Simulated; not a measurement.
Consider this model of amorphous Si$_{24}$O$_{47}$H$_{2}$.

```xyz
73
Lattice="10.1871 0.0000 0.0000 0.0000 10.1871 0.0000 0.0000 0.0000 10.1871" Properties=species:S:1:pos:R:3 pbc="T T T"
Si     5.7389     9.2028     9.1744
Si     0.7256     4.3804     7.2053
Si     0.1258     1.4662     6.9692
Si     3.9882     3.0615     0.3632
Si     8.4041    10.0888     5.3881
Si     3.2177     6.1524     7.3076
Si     5.7966     5.3297     5.9925
Si     5.4278     6.8729     3.3690
Si     4.8093     2.7120     5.6550
Si     3.1251     8.0480     9.8913
Si     3.0025     3.5374     3.1982
Si     4.4911     1.9109     8.6876
Si     8.2848     6.7273     2.5021
Si     0.1823     7.9416     4.4967
Si     8.2166     3.5442     2.7134
Si     9.7723     1.2752     1.6213
Si     8.5442     8.9823     0.4693
Si     0.4587     3.0950     4.5817
Si     9.9800     7.0599     7.5432
Si     3.5464     5.7834     1.4451
Si     6.3967     1.3897     3.5800
Si     7.2020     7.7873     6.9821
Si     0.8595    10.1465     9.4619
Si     3.1193     8.1730     4.8773
O      8.8847     2.6703     1.4950
O      7.7658     0.8301     4.2370
O      5.3003     1.4005     4.8117
O      0.5253     1.2091     0.2725
O      5.2092     0.4555     8.6394
O      0.9510     0.4117     7.8960
O      9.6918     9.4060     4.6762
O      9.8211     9.0768     9.6581
O      6.0806     3.7195     5.9308
O      9.6132     7.0292     3.3822
O      3.7787     2.7316     1.9824
O      7.3377     8.9423     5.8436
O      0.6977     1.7261     5.4545
O      6.9720     7.3761     3.2409
O      3.3512     9.5434     5.7213
O      4.3763     8.0233     3.8312
O      0.2081     2.9168     7.7338
O      3.6752     3.3882     4.6833
O      9.1381     3.3564     4.0443
O      1.4728     2.9944     3.3132
O      7.1293     9.4254     9.9784
O      4.2160     2.2987     7.1116
O      8.5263     7.7208     7.9091
O      8.4446     7.4673     1.0535
O      5.0348     6.2705     1.9034
O      3.0674     7.2504     8.4853
O      4.7126     5.5225     7.1939
O      2.6713     7.0438     0.9095
O      8.7696    10.1300     1.6252
O      8.0974     5.1154     2.3003
O      5.3217     5.6988     4.4871
O      7.0526     6.2990     6.3316
O      5.7807     0.4440     2.4154
O      9.8488     5.4435     7.8361
O      8.8229     0.8083     6.7046
O      2.8551     5.1079     2.7600
O      2.9575     6.9061     5.8944
O      6.7354     2.9125     3.0396
O      3.0530     2.0763     9.5485
O      2.2160     9.3766     9.8688
O      0.0571     7.1922     5.9324
O      0.7605     4.3529     5.5687
O      2.2206     4.8940     7.6219
O      4.6549     8.5355    10.1755
O      1.7193     8.1747     4.0316
O      5.9381     8.1931     7.9131
O      3.6848     4.6757     0.2442
H      4.0437    10.1356     5.3723
H      6.4112     0.1562     1.7343
```

These are PBE, scalar-relativistic without spin-orbit coupling (plane waves to 420 eV, PAW) values and carry that method's errors. The usual formal charges leave 4 electrons over, so the level spacing at the Fermi energy parts defect or band states and needn't be the band gap. In the spin-polarised cell the level spacing at the Fermi energy can part levels of unlike spin.

Preparation: random packing, a CHGNet melt and quench, and a DFT relaxation. O atoms were pushed apart under 1.9 Å during the dynamics, to hinder bonds among them. The hot cell started wider than the set density and was brought back towards it in steps. It is the lowest in DFT energy of 2 quenches. It is a model cell: composition and starting density were chosen by hand, and all elements were melted together. No dispersion term was used. Its density started from a set value of 2.24 and ended at 2.24 g/cm³. The quench (nominally 780 K/ps over its main leg) was far faster than any real one, so the model tends to hold more defects than a real film. A cell of this size samples the disorder only roughly. The volume was held where the preparation left it, at a PBE pressure of 1.9 GPa. Stress components on the final sampling reach 3.1 GPa.

Cut-offs for bonds: Si-Si 2.60 Å, Si-O 1.88 Å, Si-H 1.70 Å, O-O 1.58 Å, O-H 1.16 Å, H-H 0.90 Å. Two cations that share two anions don't count as bonded, nor two that share one unless they lie closer than Si-Si 2.38 Å.

Q: Give the coordination numbers, mean bond lengths and angles.

A: 
```json
{
  "Mean coordination of Si by anions": "3.83 (4 with 3, 20 with 4); 2 of the Si atoms are bonded to each other besides",
  "Mean coordination of O": "2.00 (47 with 2)",
  "Mean coordination of H": "1.00 (2 with 1)",
  "Mean Si-O bond": "1.634 Å (spread 0.014 Å, 92 counted)",
  "Mean Si-Si bond": "2.247 Å (spread 0.000 Å, 1 counted)",
  "Mean O-H bond": "0.974 Å (spread 0.002 Å, 2 counted)",
  "Bond angle at Si": "mean 109.1°, spread 8.8°",
  "Bond angle at O": "mean 134.7°, spread 13.9°"
}
```

Q: Counting bonds between Si atoms as well as those to O, which atoms depart from the most common coordination of their element?

A: Si16 has 3 (O28 1.65 Å, O25 1.66 Å, O53 1.67 Å); Si19 has 3 (O65 1.64 Å, O47 1.64 Å, O58 1.65 Å).
